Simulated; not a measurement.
Take Ag in the fcc (Cu type) structure (space group Fm-3m, No. 225; relaxed with 0.1 eV smearing) as the base.

```xyz
1
Lattice="0.0000 2.0742 2.0742 2.0742 0.0000 2.0742 2.0742 2.0742 0.0000" Properties=species:S:1:pos:R:3 pbc="T T T"
Ag     0.0000     0.0000     0.0000
```

Cartesian axes are those of the cell as printed.

Method: PBE (PAW, no spin-orbit coupling).

For the base:

The shortest interatomic distance is 2.933 Å.

One thing is altered: biaxial strain +2.50 %, plane normal [001], relaxed out of plane (Cartesian); in-plane vectors clamped, the third vector and the atoms free.

### Question
Estimate the effect on the shortest interatomic distance and in-plane stress.

### Answer
The shortest interatomic distance falls by 0.017 Å to 2.916 Å; the mean in-plane stress (compression positive) amounts to -1.3 GPa.

Whether these cells are dynamically stable was not tested.
